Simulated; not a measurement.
A 120-atom cell of B on the Al site in corundum, charge −1, off equilibrium (a step of a relaxation). Level of theory: PBE, PAW (plane waves to 420 eV). 2×2×2 Γ-centred k-points, spin-polarised from a moment of 1 μB. The relaxation began from the geometry relaxed at the charge before, with small random moves.

```
120
Lattice="9.618 0.000 0.000 -4.809 8.329 0.000 0.000 0.000 13.125" Properties=species:S:1:pos:R:3 pbc="T T T"
B     -0.001     0.003     1.076
Al     0.001     0.002     4.439
Al    -0.002     0.001     8.495
Al     0.000     0.001    11.180
Al    -0.017     2.776     0.239
Al    -0.009     2.780     4.159
Al     0.001     2.769     6.813
Al    -0.011     2.775    10.685
Al     2.338     1.304     2.489
Al     2.391     1.378     6.303
Al     2.404     1.393     8.993
Al     2.425     1.383    12.870
O     -0.786     1.355     3.418
O     -1.676     2.897     9.845
O     -0.758     1.520    11.998
O     -1.491     2.821     5.530
O      1.566     0.003     3.417
O      0.734     1.278     9.846
O      0.730     1.514     5.501
O     -0.740     4.058    12.037
O      1.671     0.117     7.676
O      0.825     1.246     1.035
O      1.463     2.769    12.043
O      0.735     4.059     5.480
O      3.138     0.113     1.097
O      1.669     2.671     7.672
O      3.344     0.005     9.845
O      1.650     2.874     3.272
O      3.878     1.397     7.671
O      3.100     2.632     1.092
Al    -2.423     4.180     1.964
Al    -2.412     4.169     4.633
Al    -2.405     4.161     8.502
Al    -2.407     4.180    11.186
Al    -2.401     6.959     0.241
Al    -2.399     6.947     4.159
Al    -2.414     6.944     6.813
Al    -2.401     6.951    10.685
Al     0.000     5.555     2.461
Al    -0.002     5.553     6.326
Al    -0.001     5.554     9.001
Al    -0.002     5.555    12.895
O     -3.148     5.463     3.272
O     -4.071     7.055     9.847
O     -3.145     5.678    12.043
O     -3.865     6.940     5.500
O     -0.943     4.184     3.297
O     -1.669     5.443     9.857
O     -1.664     5.663     5.481
O     -3.114     8.227    12.000
O     -0.730     4.279     7.676
O     -1.484     5.569     1.100
O     -0.927     6.942    12.037
O     -1.623     8.210     5.529
O      0.729     4.264     1.101
O     -0.741     6.822     7.677
O      0.929     4.164     9.857
O     -0.718     7.056     3.297
O      1.467     5.560     7.677
O      0.751     6.832     1.101
Al     4.826     0.012     1.962
Al     4.816     0.003     4.632
Al     4.803     0.003     8.502
Al     4.821    -0.004    11.186
Al     4.808     2.778     0.275
Al     4.809     2.777     4.116
Al     4.807     2.778     6.808
Al     4.807     2.778    10.698
Al     7.323     1.376     2.485
Al     7.227     1.383     6.303
Al     7.208     1.389     8.992
Al     7.207     1.411    12.866
O      4.081     1.273     3.276
O      3.137     2.886     9.859
O      4.089     1.498    12.040
O      3.336     2.768     5.470
O      6.303    -0.002     3.271
O      5.549     1.277     9.859
O      5.552     1.509     5.470
O      4.059     4.041    12.041
O      6.469     0.114     7.672
O      5.788     1.372     1.091
O      6.276     2.795    12.040
O      5.534     4.058     5.471
O      8.127     0.091     1.035
O      6.467     2.663     7.671
O      8.142    -0.001     9.846
O      6.475     2.900     3.277
O      8.679     1.391     7.676
O      7.952     2.665     1.097
Al     2.401     4.146     1.962
Al     2.403     4.160     4.633
Al     2.407     4.168     8.502
Al     2.392     4.158    11.187
Al     2.413     6.928     0.240
Al     2.407     6.937     4.159
Al     2.409     6.948     6.812
Al     2.410     6.935    10.684
Al     4.764     5.655     2.488
Al     4.805     5.571     6.304
Al     4.810     5.552     8.993
Al     4.791     5.540    12.870
O      1.658     5.425     3.298
O      0.738     7.054     9.857
O      1.663     5.662    12.037
O      0.925     6.938     5.481
O      3.868     4.159     3.277
O      3.137     5.431     9.846
O      3.111     5.631     5.530
O      1.678     8.215    12.044
O      4.077     4.272     7.672
O      3.333     5.558     1.096
O      3.870     6.915    12.001
O      3.131     8.204     5.500
O      5.535     4.330     1.091
O      4.072     6.824     7.676
O      5.737     4.170     9.859
O      4.028     6.975     3.418
O      6.284     5.548     7.672
O      5.474     6.991     1.034
```

### Question
Which atoms (counted from 1) feel the largest forces, and how much energy is released by the end of this relaxation?

### Answer

| atom | Fx | Fy | Fz | size (eV/Å) |
|---|---|---|---|---|
| B1 | 0.03 | -0.05 | -0.41 | 0.42 |
| O120 | -0.08 | 0.06 | 0.14 | 0.17 |
| O85 | 0.01 | 0.08 | 0.13 | 0.15 |
| O22 | 0.00 | -0.03 | 0.13 | 0.13 |
Relaxation lowers the energy by 0.43 eV.
